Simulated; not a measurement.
**KBr: uniaxial strain ε_zz = +3.00 %**

The reference is KBr in the rock salt structure (space group Fm-3m, No. 225; a = 6.549 Å). Axes: x, y, z lie along the cube axes.

Now apply this change: uniaxial strain ε_zz = +3.00 %, all other strain components held at zero, atoms relaxed at fixed cell.

The values are results of PBEsol, PAW, 420 eV (scalar-relativistic without spin-orbit coupling), not measurements. Settings: 9×9×9 k-points, 0.05 eV Fermi–Dirac smearing.

```tsv
quantity	base	changed	shift
volume per atom	35.11 Å³	36.16 Å³	+1.05 Å³
space group	Fm-3m (No. 225)	I4/mmm (No. 139)	–
shortest interatomic distance	3.275 Å	3.275 Å	0.000 Å
energy relative to the base (free energy F)	0 meV/atom	+3.1 meV/atom	+3.1 meV/atom
pressure (mean of the normal stresses, compression positive)	0.1 kbar	-3.8 kbar	-3.9 kbar
band gap	4.34 eV	4.26 eV	-0.08 eV
gap character	direct at Γ	direct at Γ	–
electron mass	0.37 mₑ (at Γ)	0.36 mₑ along z, 0.38 mₑ across (at Γ)	–
valence-band top at Γ (three highest levels, from the VBM)	0.00, 0.00, 0.00 eV	0.00, 0.00, -0.01 eV	–
valley order (the lowest conduction-band minima on the path, energy above the VBM, named in the base's zone)	Γ 4.34 eV; X along ⟨100⟩ 5.72 eV	Γ 4.26 eV; X along [100] 5.74 eV	–
stress (xx, yy, zz, yz, xz, xy; compression positive)	–	(-0.13, -0.13, -0.88, 0.00, 0.00, 0.00) GPa	–
```

Cost of the whole job for the changed cell (relaxation, final SCF and bands): about 9 core-seconds (a rough figure).

Effective masses come from finite differences of ±0.01 Å⁻¹. No phonon test of stability was made. k-point labels follow each cell's own Brillouin zone.
